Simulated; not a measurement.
## CuAu with two functionals, tensor shear ε_xy = +0.29 %

Take CuAu (space group P4/mmm, No. 123; a = 2.869 Å, c = 3.645 Å; relaxed with 0.1 eV smearing) as the base. Axes: x, y, z lie along a, b, c of the conventional cell.

(Cell as relaxed with PBE.)

Levels (PAW): PBE (420 eV, without spin-orbit coupling); r2SCAN (500 eV, no SOC).

Each level relaxes its own structure.

```json
[
 {"base": "volume per atom", "PBE": "15.01 Å³", "r2SCAN": "14.53 Å³"},
 {"base": "lattice parameter a", "PBE": "286.9 pm", "r2SCAN": "285.3 pm"},
 {"base": "band gap", "PBE": "zero", "r2SCAN": "zero"}
]
```

It is then changed as follows: tensor shear ε_xy = +0.29 % (engineering shear γ = 0.0058); the atoms relax in the strained cell.

```csv
quantity,PBE,r2SCAN
band gap,zero,___
"pressure (mean of the normal stresses, compression positive)",0.0 GPa,___
```

Problem. Given the PBE results, estimate those of r2SCAN.

Solution. 
- band gap, r2SCAN: zero
- pressure (mean of the normal stresses, compression positive), r2SCAN: 0.0 GPa

The two agree on the band gap and pressure. Neither level is exact; r2SCAN is the comparison here, not a measurement.

No phonon test of stability was made. All final runs are without spin polarisation.
